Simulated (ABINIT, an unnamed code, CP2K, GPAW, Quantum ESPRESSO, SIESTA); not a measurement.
One structure in several programs: MoSi2 (P1, 3 atoms in the cell)

Self-consistent single point.

```
CELL_PARAMETERS angstrom
     -1.60500     1.60500     3.92500
      1.60500    -1.60500     3.92500
      1.60500     1.60500    -3.92500
ATOMIC_POSITIONS crystal
  Si 0.65498 0.67219 0.00563
  Si 0.34358 0.34846 0.02831
  Mo 0.00144 0.97936 0.96605
```

All programs got the same cell, k-point mesh and kind of occupations (in the unnamed code's words: kpoints.mp_grid.grid = 5 5 7; scf.occupations.method = fermi_dirac; scf.occupations.width = 0.1 eV); potentials, basis and cutoffs are each program's usual ones.

| code | model | pressure (GPa) | largest force (eV/Å) | k-points | cutoff |
|---|---|---|---|---|---|
| Quantum ESPRESSO | PBE, GBRV 1.5 ultrasoft (PBE) pseudopotentials | 3.44 | 1.697 | 307 | 40 Ry |
| ABINIT | PBE, norm-conserving pseudopotentials (PseudoDojo nc-sr-05 PBE standard) | 3.78 | 1.717 | 88 | 80 Ry |
| CP2K | PBE, GPW, DZVP-MOLOPT-SR-GTH basis, GTH-PBE potentials (GTH_POTENTIALS) | 3.59 | 1.704 | 88 | grid 500 Ry |
| SIESTA | GGA PBE, numerical atomic orbitals DZP, PseudoDojo PBE standard norm-conserving potentials (rewritten from UPF to PSML) | 4.84 | 1.731 | 88 | grid 400 Ry |
| GPAW | PBE, GPAW PAW datasets PBE (gpaw-data 1.0.1) | 4.30 | 1.729 | 88 | 550 eV |
| unnamed code | PBE, default PAW files | 3.66 | 1.701 | 88 | default |

Size of the force on each atom (eV/Å): Sizes of forces hide their directions.

```tsv
code	Si1	Si2	Mo3
Quantum ESPRESSO	1.017	0.783	1.697
ABINIT	1.030	0.793	1.717
CP2K	1.022	0.790	1.704
SIESTA	1.067	0.773	1.731
GPAW	1.046	0.790	1.729
unnamed code	1.018	0.788	1.701
```

The spread over the programs that give each value: pressure within 1.40 GPa; largest force within 0.034 eV/Å.

The starting cell has typed, rounded lattice constants, without a prior relaxation at this level. Its atoms were displaced at random from the sites of space group no. 139. On the unnamed code's run: Spin polarisation is off. In the base run, with a pressure of about 4 GPa the cell is away from its equilibrium volume at this level. In the base run, forces exceed 1 eV/Å.

Why do the programs differ, and what cannot be compared?

Differences of this kind can come from the potentials, where these differ, and from what each basis and cutoff leave unconverged. The zero of total energies and Fermi levels follows the potentials and each program's conventions, so they are not compared here. CP2K and SIESTA use small atom-centred bases, whose incompleteness enters pressures, forces and empty levels differently from a plane-wave cutoff. The unnamed code's pressure is given at a fixed set of plane waves, as the other plane-wave codes print theirs; with its correction for the finite basis it is 3.70 GPa. The full 5 × 5 × 7 mesh has 175 points, which time reversal reduces to 88. Quantum ESPRESSO's 307 points are more than the full mesh holds: it added points by the symmetry of the lattice, which this mesh does not share. Its sampling therefore differs from the others', and part of its difference in pressure and forces can come from that. In the pressure, SIESTA (by 1.12) lies more than 1 GPa from the median of the plane-wave programs.

Left out of this page: Elk and FLEUR (not drawn, or without a comparable value).

The unnamed code is a first-principles code.

Keys are those of the unnamed code.
